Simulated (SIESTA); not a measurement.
## Input and output of a self-consistent single point for Mg₂Bi₂Ca (P-3m1, 5 atoms in the cell) (SIESTA)

Computed with LDA PW92, numerical atomic orbitals DZP, PseudoDojo LDA standard norm-conserving potentials (rewritten from UPF to PSML) run with SIESTA 5.4.2.

The input file:

```
# files in the folder: Mg.psml Bi.psml Ca.psml (PseudoDojo LDA standard)
SystemName  Ca(MgBi)2
SystemLabel Ca(MgBi)2

NumberOfAtoms                5
NumberOfSpecies              3
%block ChemicalSpeciesLabel
  1 12 Mg
  2 83 Bi
  3 20 Ca
%endblock ChemicalSpeciesLabel
LatticeConstant              1.0 Ang
%block LatticeVectors
     4.730000000    0.000000000    0.000000000
    -2.365000000    4.096300000    0.000000000
     0.000000000    0.000000000    7.680000000
%endblock LatticeVectors
AtomicCoordinatesFormat      Ang
%block AtomicCoordinatesAndAtomicSpecies
    -0.000002365    2.730868032    4.837632000  1
     2.365002365    1.365431968    2.842368000  1
    -0.000002365    2.730868032    1.860096000  2
     2.365002365    1.365431968    5.819904000  2
     0.000000000    0.000000000    0.000000000  3
%endblock AtomicCoordinatesAndAtomicSpecies

XC.functional                LDA
XC.authors                   PW92
PAO.BasisSize                DZP
PAO.EnergyShift              0.01 Ry
MeshCutoff                   300 Ry
%block kgrid.MonkhorstPack
    8   0   0  0.0
    0   8   0  0.0
    0   0   4  0.0
%endblock kgrid.MonkhorstPack
OccupationFunction           FD
ElectronicTemperature        1578.21 K

MaxSCFIterations             150
SCF.Mixer.Method             Broyden
SCF.Mixer.Weight             0.1
SCF.Mixer.History            8
SCF.DM.Tolerance             1.0E-04
Diag.ParallelOverK           true
WriteForces                  true
```

Log, with long lists cut:

```
reinit: Reading from file input.fdf

reinit: System Name: Ca(MgBi)2
reinit: System Label: Ca(MgBi)2

coor:   Atomic-coordinates input format  =     Cartesian coordinates
coor:                                          (in Angstroms)

siesta: Atomic coordinates (Bohr) and species
siesta:     -0.00000   5.16059   9.14180  1        1
siesta:      4.46921   2.58029   5.37130  1        2
siesta:     -0.00000   5.16059   3.51507  2        3
siesta:      4.46921   2.58029  10.99802  2        4
siesta:      0.00000   0.00000   0.00000  3        5

siesta: System type = bulk

initatomlists: Number of atoms, orbitals, and projectors:      5    63    98

siesta: ******************** Simulation parameters ****************************
redata: Spin configuration                          = none
redata: Time-Reversal Symmetry                      = T
redata: Number of Atomic Species                    =        3
redata: Mesh Cutoff                                 =   300.0000 Ry
redata: Net charge of the system                    =     0.0000 |e|
redata: Min. number of SCF Iter                     =        0
redata: Max. number of SCF Iter                     =      150
redata: SCF convergence failure will abort job
redata: SCF mix quantity                            = Hamiltonian
redata: Mix DM or H after convergence               =   F
redata: Recompute H after scf cycle                 =   F
redata: Mix DM in first SCF step                    =   T
redata: No kicks to SCF
redata: DM Mixing Weight for Kicks                  =     0.5000
redata: Require Harris convergence for SCF          =   F
redata: Harris energy tolerance for SCF             =     0.000100 eV
redata: Require DM convergence for SCF              =   T
redata: DM tolerance for SCF                        =     0.000100
redata: Require EDM convergence for SCF             =   F
redata: EDM tolerance for SCF                       =     0.001000 eV
redata: Require H convergence for SCF               =   T
redata: Hamiltonian tolerance for SCF               =     0.001000 eV
redata: Require (free) Energy convergence for SCF   =   F
redata: (free) Energy tolerance for SCF             =     0.000100 eV
redata: Using DFT-D3 dispersion                     =   F
redata: Using Saved Data (generic)                  =   F
redata: Method of Calculation                       = Diagonalization
redata: Electronic Temperature                      =  1578.2100 K
redata: Number of TDED substeps                     =        3
redata: Dynamics option                             = Single-point calculation
redata: Save all siesta data in one NC              =   F
redata: ***********************************************************************

%block SCF.Mixers
  Broyden
%endblock SCF.Mixers

%block SCF.Mixer.Broyden
  # Mixing method
  method broyden

  # Mixing options
  weight 0.1000
  weight.linear 0.1000
  weight.prime 0.1000
  history 8
%endblock SCF.Mixer.Broyden

DM_history_depth set to one: no extrapolation allowed by default for geometry relaxation
Size of DM history Fstack: 1
Total number of electrons:    60.000000
Total ionic charge:    60.000000

* ProcessorY, Blocksize:    1  64

* Orbital distribution balance (max,min):    63    63

k-point displ. along   1 input, could be:     0.00    0.50
k-point displ. along   2 input, could be:     0.00    0.50
k-point displ. along   3 input, could be:     0.00    0.50
 Kpoints in:          160 . Kpoints trimmed:          150

siesta: k-grid: Number of k-points = 150
siesta: k-points from Monkhorst-Pack grid
siesta: k-cutoff (effective) =    15.360 Ang
siesta: k-point supercell and displacements
siesta: k-grid:     8     0     0      0.000
siesta: k-grid:     0     8     0      0.000
siesta: k-grid:     0     0     4      0.000

diag: Algorithm                                     = D&C
diag: Parallel over k                               =   F
diag: Use parallel 2D distribution                  =   F
diag: Parallel block-size                           = 64
diag: Parallel distribution                         =     1 x     1
diag: Used triangular part                          = Lower
diag: Absolute tolerance                            =  0.100E-15
diag: Orthogonalization factor                      =  0.100E-05
diag: Memory factor                                 =  1.0000

superc: Internal auxiliary supercell:     5 x     5 x     3  =      75
superc: Number of atoms, orbitals, and projectors:    375   4725   7350

                        Single-point calculation

superc: Internal auxiliary supercell:     5 x     5 x     3  =      75
superc: Number of atoms, orbitals, and projectors:    375   4725   7350

outcell: Unit cell vectors (Ang):
        4.730000    0.000000    0.000000
       -2.365000    4.096300    0.000000
        0.000000    0.000000    7.680000

outcell: Cell vector modules (Ang)   :    4.730000    4.730000    7.680000
outcell: Cell angles (23,13,12) (deg):     90.0000     90.0000    120.0000
outcell: Cell volume (Ang**3)        :    148.8038
new_DM -- step:     1
Initializing Density Matrix...

Attempting to read DM from file... Failed...
DM filled with atomic data:

InitMesh: MESH = 48 x 48 x 90 = 207360
InitMesh: Mesh cutoff (required, used) =   300.000   379.491 Ry

stepf: Fermi-Dirac step function

        iscf     Eharris(eV)        E_KS(eV)     FreeEng(eV)     dDmax    Ef(eV) dHmax(eV)
   scf:    1    -8713.651942    -8719.733552    -8719.735747  1.707524 -3.283047  5.469105
   scf:    2    -8720.163202    -8719.960323    -8719.962878  0.020323 -3.274311  4.530453
   scf:    3    -8720.382266    -8720.253260    -8720.257486  0.069611 -3.249781  1.825742
   scf:    4    -8720.405801    -8720.347216    -8720.353072  0.058196 -3.248980  0.280320
   scf:    5    -8720.347236    -8720.347462    -8720.353512  0.005073 -3.251905  0.144179
   scf:    6    -8720.350121    -8720.349153    -8720.354939  0.004938 -3.267674  0.036410
   scf:    7    -8720.349135    -8720.349149    -8720.354927  0.000382 -3.267951  0.038244
   scf:    8    -8720.349214    -8720.349185    -8720.354969  0.000976 -3.267645  0.018786
   scf:    9    -8720.349197    -8720.349194    -8720.354984  0.000953 -3.267354  0.001043
   scf:   10    -8720.349194    -8720.349194    -8720.354985  0.000073 -3.267357  0.000961

SCF Convergence by DM+H criterion
max |DM_out - DM_in|         :     0.0000730690
max |H_out - H_in|      (eV) :     0.0009608428
SCF cycle converged after 10 iterations

Using DM_out to compute the final energy and forces

siesta: E_KS(eV) =            -8720.3492

siesta: E_KS - E_eggbox =     -8720.3492

siesta: Atomic forces (eV/Ang):
     1    0.000013   -0.000008   -0.069984
     2   -0.000013    0.000008    0.069984
     3    0.000023   -0.000013   -0.028361
     4   -0.000023    0.000013    0.028361
     5   -0.000000    0.000000   -0.000000
   Tot    0.000000   -0.000000    0.000000
   Max    0.069984
   Res    0.027573    sqrt( Sum f_i^2 / 3N )
   Max    0.069984    constrained

Stress tensor Voigt[x,y,z,yz,xz,xy] (kbar):      -11.53      -11.53      -12.27       -0.00        0.00       -0.00
(Free)E + p*V (eV/cell)    -8719.2612
Target enthalpy (eV/cell)    -8720.3550

siesta: Program's energy decomposition (eV):
siesta: Ebs     =     -1790.528606
siesta: Eions   =     10475.171163
siesta: Ena     =       877.689704
siesta: Ekin    =      4289.305511
siesta: Enl     =     -1705.628466
siesta: Eso     =         0.000000
siesta: Edftu   =         0.000000
siesta: DEna    =        57.248391
siesta: DUscf   =         1.835668
siesta: DUext   =         0.000000
siesta: Ex      =     -1612.123836
siesta: Ec      =      -153.505003
siesta: Exc     =     -1765.628838
siesta: Eharris =     -8720.349194
siesta: Etot    =     -8720.349194
siesta: FreeEng =     -8720.354985

siesta: Atomic forces (eV/Ang):
siesta:      1    0.000013   -0.000008   -0.069984
siesta:      2   -0.000013    0.000008    0.069984
siesta:      3    0.000023   -0.000013   -0.028361
siesta:      4   -0.000023    0.000013    0.028361
siesta:      5   -0.000000    0.000000   -0.000000
siesta: ----------------------------------------
siesta:    Tot    0.000000   -0.000000    0.000000

siesta: Stress tensor (static) (eV/Ang**3):
siesta:    -0.007196   -0.000000    0.000000
siesta:    -0.000000   -0.007197   -0.000000
siesta:     0.000000   -0.000000   -0.007658

siesta: Cell volume =        148.803832 Ang**3

siesta: Pressure (static):
siesta:                Solid            Molecule  Units
siesta:           0.00008005          0.00008072  Ry/Bohr**3
siesta:           0.00735023          0.00741172  eV/Ang**3
siesta:          11.77637432         11.87487749  kBar
```

The run converged in 10 iterations.

The starting cell comes from a database of published, mostly measured structures (it also holds non-ambient and calculated ones), without a prior relaxation at this level. Values carry the incompleteness of an atom-centred basis.

Cost on one core of a shared machine: roughly 30 s.
